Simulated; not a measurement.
```
CELL_PARAMETERS angstrom
      0.00000    -4.15799    -4.15799
      0.00000    -4.15216     4.15216
     -8.31145     0.00000     0.00000
ATOMIC_POSITIONS crystal
  Zn 0.00009 0.50000 0.75392
  Zn 0.49936 0.00000 0.24593
  Zn 0.49936 0.50000 0.00407
  Zn 0.00009 0.00000 0.49608
  Al 0.75109 0.50000 0.37104
  Ga 0.24928 0.00000 0.87842
  Al 0.99404 0.25000 0.12500
  Ga 0.50614 0.75000 0.62500
  Al 0.99404 0.75000 0.12500
  Ga 0.50614 0.25000 0.62500
  Ga 0.24928 0.50000 0.37158
  Al 0.75109 0.00000 0.87896
  O  0.77737 0.50000 0.13949
  O  0.27440 0.00000 0.63581
  O  0.27440 0.50000 0.61419
  O  0.77737 0.00000 0.11051
  O  0.50870 0.22263 0.86766
  O  0.99112 0.72545 0.35661
  O  0.99112 0.22545 0.89339
  O  0.50870 0.72263 0.38234
  O  0.21303 0.50000 0.13075
  O  0.73555 0.00000 0.64564
  O  0.73555 0.50000 0.60436
  O  0.21303 0.00000 0.11925
  O  0.50870 0.77737 0.86766
  O  0.99112 0.27455 0.35661
  O  0.99112 0.77455 0.89339
  O  0.50870 0.27737 0.38234
```

Values marked by level come from PBE (plane waves to 420 eV, PAW); HSE06 (plane waves to 420 eV, PAW). Geometries and values that name no level are of the first. Spin–orbit coupling is left out; PBE gaps are too small against experiment. Its k-point mesh 4×4×3, Fermi–Dirac width 0.01 eV. HSE06 ran on meshes of its own (3×3×2); its edges and gaps are taken over the mesh and over extra points off it, mostly where PBE has its edges.

Task: Give the composition and order of this alloy cell, and its volume, bond lengths and gap.

Result: A 28-atom cell of Zn(Ga,Al)2O4 started in the spinel structure, site fractions Ga 0.500, Al 0.500, short-range order 0.00 in the first shell of the mixed sites (0 is random, a negative value favours unlike neighbours), space group Pma2 at the end, an ordered arrangement that its symmetry holds.
- volume per atom = 10.25 Å³
- Al–O bonds = 1.940 Å on average, from 1.930 to 1.953 (24)
- Ga–O bonds = 2.013 Å on average, from 2.001 to 2.023 (24)
- O–Zn bonds = 1.987 Å on average, from 1.985 to 1.991 (16)
- PBE gap over the mesh and listed points off it = 2.97 eV
- HSE06 gap (3×3×2 mesh) = 4.72 eV
